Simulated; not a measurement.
Consider the following.

End structure of the (111)A surface of zinc-blende ZnS, Zn-terminated, F on every top atom (bottom of the slab: 2 H on 4 bottom sites):

```xyz
38
Lattice="7.6984 0.0000 0.0000 -3.8492 6.6670 0.0000 0.0000 0.0000 29.5000" Properties=species:S:1:pos:R:3 pbc="T T T"
S     -0.0099     0.0057     9.6542
S      3.8707    -0.0124     9.2881
S     -1.9031     3.3211     9.2881
S      1.9147     3.3392     9.6542
Zn     2.0958     1.0123    10.2587
Zn     5.5883     1.2183    10.2307
Zn    -0.1855     4.5518    10.2307
Zn     4.0204     4.3458    10.2587
S      1.9246     1.1112    12.6007
S      5.7738     1.1112    12.6007
S      0.0000     4.4447    12.6007
S      3.8492     4.4447    12.6007
Zn     0.0000     2.2223    13.3864
Zn     3.8492     2.2223    13.3864
Zn    -1.9246     5.5558    13.3864
Zn     1.9246     5.5558    13.3864
S      0.0029     2.2207    15.7353
S      3.8476     2.2233    15.7355
S     -1.9262     5.5568    15.7355
S      1.9275     5.5542    15.7353
Zn     0.0005    -0.0003    16.5661
Zn     3.8502    -0.0006    16.5599
Zn    -1.9236     3.3329    16.5599
Zn     1.9251     3.3332    16.5661
S      0.0002    -0.0001    18.8796
S      3.8494    -0.0001    18.8750
S     -1.9244     3.3334    18.8750
S      1.9248     3.3334    18.8796
Zn     1.9258     1.1105    19.7975
Zn     5.7731     1.1116    19.7960
Zn    -0.0007     4.4451    19.7960
Zn     3.8504     4.4440    19.7975
H      0.0469    -0.0271     8.3029
H      1.9715     3.3064     8.3029
F      1.9270     1.1098    21.5863
F      5.7705     1.1130    21.5848
F     -0.0033     4.4465    21.5848
F      3.8516     4.4433    21.5863
```

Set-up: 38 atoms, 13.4 Å thick at the start with caps and adatoms (thin: gaps and levels are the slab's own); mesh 3x3x1; 0.025 eV smearing; dipole correction on; 8 atoms held, the rest relaxed; symmetry of the start imposed; no spin (no spin-polarised run to compare, though such a face may carry moments), no spin-orbit, no U. The slab shows no gap over 0.04 eV on its mesh. It is one candidate, not shown to be the stable structure of the face.

Problem. What work function of the top face does PBE give?

Solution. 10.52 eV
